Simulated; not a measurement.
The reference is NbAs (space group I4_1md, No. 109; a = 3.4739 Å, c = 11.7493 Å; relaxed with 0.1 eV smearing).

Method: PBE, no spin-orbit coupling.

For the base:

The pressure is 0.0 GPa and the band gap comes out as zero.

One thing is altered: every lattice vector is stretched by 0.15 %, atoms relaxed at fixed cell.

**Question.** How does this affect the pressure?

**Answer.** The pressure (mean of the normal stresses, compression positive) goes from zero to -0.7 GPa.

**Question.** What happens to the energy relative to the base?

**Answer.** The energy is nearly the same.

**Question.** How does this affect the band gap?

**Answer.** The band gap remains zero.

Only the stretched cell carries an imposed strain. Whether these cells are dynamically stable was not tested. The final runs are not spin-polarised. NbAs is a semimetal (a Weyl semimetal once spin-orbit coupling is included), so the zero gap is a property of the material.
